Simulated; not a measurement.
Start of a relaxation of (Ga,Tl)Sb alloy cell Ga5Tl3Sb8 (zinc blende start), prepared with a machine-learned potential:

```yaml
crystal:
  lattice:
    - [-0.49003, 6.67344, 6.67344]
    - [6.18341, 0.00000, 6.18341]
    - [6.18341, 6.18341, 0.00000]
  atoms:
    - { symbol: Tl, position: [0.96517, 0.00462, 0.01511] }
    - { symbol: Ga, position: [0.01948, 0.99351, 0.49351] }
    - { symbol: Tl, position: [0.96517, 0.51511, 0.01511] }
    - { symbol: Tl, position: [0.96517, 0.51511, 0.50462] }
    - { symbol: Ga, position: [0.49318, 0.01039, 0.98603] }
    - { symbol: Ga, position: [0.49318, 0.01039, 0.51039] }
    - { symbol: Ga, position: [0.49919, 0.50027, 0.00027] }
    - { symbol: Ga, position: [0.49318, 0.48603, 0.51039] }
    - { symbol: Sb, position: [0.15802, 0.10968, 0.12261] }
    - { symbol: Sb, position: [0.15802, 0.10968, 0.60968] }
    - { symbol: Sb, position: [0.17206, 0.60931, 0.10931] }
    - { symbol: Sb, position: [0.15802, 0.62261, 0.60968] }
    - { symbol: Sb, position: [0.59977, 0.12932, 0.13546] }
    - { symbol: Sb, position: [0.66084, 0.11305, 0.61305] }
    - { symbol: Sb, position: [0.59977, 0.63546, 0.13546] }
    - { symbol: Sb, position: [0.59977, 0.63546, 0.62932] }
```

Level of theory: PBE (plane waves to 420 eV, PAW). Spin–orbit coupling is left out. Its k-point mesh 4×4×4, Fermi–Dirac width 0.01 eV.

Held fixed: nothing of the cell; free forces relaxed under 0.03 eV/Å.

Problem. What does it relax into, and how much energy is released?

Solution. The energy falls by 0.968 eV, and the end has space group R3m, which the start had and the run cannot lower.

```yaml
crystal:
  lattice:
    - [-0.01917, 6.44296, 6.44296]
    - [6.42379, 0.00000, 6.42379]
    - [6.42379, 6.42379, 0.00000]
  atoms:
    - { symbol: Tl, position: [0.99675, 0.00250, 0.00038] }
    - { symbol: Ga, position: [0.00134, 0.99955, 0.49955] }
    - { symbol: Tl, position: [0.99675, 0.50038, 0.00038] }
    - { symbol: Tl, position: [0.99675, 0.50038, 0.50250] }
    - { symbol: Ga, position: [0.50024, 0.00017, 0.99943] }
    - { symbol: Ga, position: [0.50024, 0.00017, 0.50017] }
    - { symbol: Ga, position: [0.50004, 0.49999, 0.99999] }
    - { symbol: Ga, position: [0.50024, 0.49943, 0.50017] }
    - { symbol: Sb, position: [0.13759, 0.11329, 0.13584] }
    - { symbol: Sb, position: [0.13759, 0.11329, 0.61329] }
    - { symbol: Sb, position: [0.14351, 0.61883, 0.11883] }
    - { symbol: Sb, position: [0.13759, 0.63584, 0.61329] }
    - { symbol: Sb, position: [0.60823, 0.13052, 0.13062] }
    - { symbol: Sb, position: [0.62670, 0.12443, 0.62443] }
    - { symbol: Sb, position: [0.60823, 0.63062, 0.13062] }
    - { symbol: Sb, position: [0.60823, 0.63062, 0.63052] }
```
